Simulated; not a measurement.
Model: beta-cristobalite SiO2(100) with geminal silanols, 2x2 cell, lowest Si atoms H-capped and held; cell 10.3 x 10.3 Å; in-plane lattice constant set by hand; about 5 Å thick over the host's atoms, 20 atoms held. The numbers are results of PBE-D3(BJ) (plane waves to 420 eV, PAW), not measurements. Sampling: 1x1x1 k points. The slab states were run without spin polarisation. Results hold for this slab, coverage and mesh. Electronic energies at 0 K: ends relaxed, saddle points by climbing-image NEB or a search from the band's top, no zero-point energy. A partial Hessian shows a single imaginary mode at the top, within the atoms moved. The ends were relaxed from one prepared geometry each.

Elementary step: H2O attacks the fragment of TMG (twice exchanged) and alkane forms. It starts from the surface left by an earlier step (the surface fragment of TMG exchanges a second ligand with a neighbouring O-H group), after CH4 has left. Bonds to break: Ga(a0)-C(a5), O(c0)-H(c1). Bonds to form or keep: Ga(a0)-O(c0), C(a5)-H(c1).

Relaxed start, atoms near the reaction:

```csv
atom,x (Å),y (Å),z (Å)
Si(0),0.113,0.384,5.734
Si(1),0.398,5.479,5.757
Si(2),5.304,0.342,5.718
Si(3),5.594,5.409,5.744
Si(4),0.065,2.963,3.951
Si(6),5.243,2.906,3.939
O(13),0.553,1.729,4.917
O(14),-0.304,4.316,4.783
O(15),0.486,6.898,4.934
O(16),5.747,1.616,4.816
O(18),4.924,4.207,4.841
O(19),5.698,6.791,4.861
O(20),1.303,3.286,2.939
O(24),3.903,2.484,3.137
O(36),1.501,-0.021,6.572
H(37),1.324,-0.584,7.341
O(38),-1.035,0.680,6.835
O(40),1.889,5.042,6.154
O(42),-0.554,5.670,7.074
O(44),4.059,0.761,6.703
H(45),3.152,0.383,6.548
O(50),4.740,5.616,7.081
Ga(a0),3.044,5.124,7.600
C(a5),2.453,5.725,9.355
H(a6),2.953,5.144,10.138
H(a7),2.705,6.784,9.495
H(a8),1.369,5.595,9.438
O(c0),2.922,3.044,7.547
H(c1),2.258,2.994,6.831
H(c2),3.584,2.332,7.331
```

### Question
Predict the barrier and the reaction energy of this step.

### Answer
Barrier 1.60 eV forward and 1.13 eV back, reaction energy +0.47 eV.

### Question
How long are the bonds that change, at the top of the path?

### Answer
```tsv
pair	start (Å)	top (Å)	end (Å)
Ga(a0)-C(a5)	1.95	2.16	2.91
Ga(a0)-O(c0)	2.08	1.89	1.78
C(a5)-H(c1)	3.72	1.40	1.10
O(c0)-H(c1)	0.98	1.29	2.50
```

Here TMG is trimethylgallium. The cristobalite slab is an idealised model of a hydroxylated silica surface, not a relaxed bulk phase.
